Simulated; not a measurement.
Functionals compared on H on the 1x1 (001) surface of C54 TiSi2 (cut with top plane 2 Si + Ti), one in a 1x1 cell, started at the site 'top Si', in the program (plane waves, PAW). The structure was relaxed with PBE; the other rows are single points on it, each with its references at the same level. Cutoff 420 eV (500 eV for r2SCAN).

Host crystal: C54 TiSi2, a metal or without a clear band gap (PBE).

Set-up: 13 atoms, 6.4 Å thick at the start under the adsorbate (thin: gaps and levels are the slab's own); mesh 8x8x1; 0.1 eV smearing; dipole correction on; 6 atoms held, the rest relaxed; no symmetry held; no spin, no spin-orbit, no U, no dispersion correction. At the end it is bonded to Si. In PBE this state lies 0.07 eV over the lowest of the starts that converged ('hollow Si-Si-Ti #2'). These notes are the PBE run's. Adsorption energies are against ½ H2(g). A negative adsorption energy means that the adsorbate is more stable on the surface than in its reference.

```
functional  adsorption energy (eV)  work function of the top face (eV)  change of the work function (eV)          rough cost of the single point
----------  ----------------------  ----------------------------------  --------------------------------  --------------------------------------
PBE                          -0.08                                4.08                              0.38                                       –
RPBE                         -0.01                                3.99                              0.40  about 60 core-seconds (a rough figure)
r2SCAN                           ?                                   ?                                 ?                roughly 110 core-seconds
```

Problem. Some entries are withheld; supply them.

Solution. 
- r2SCAN, adsorption energy (eV): -0.14
- r2SCAN, work function of the top face (eV): 4.10
- r2SCAN, change of the work function (eV): 0.41

The program is a code for electronic structure.
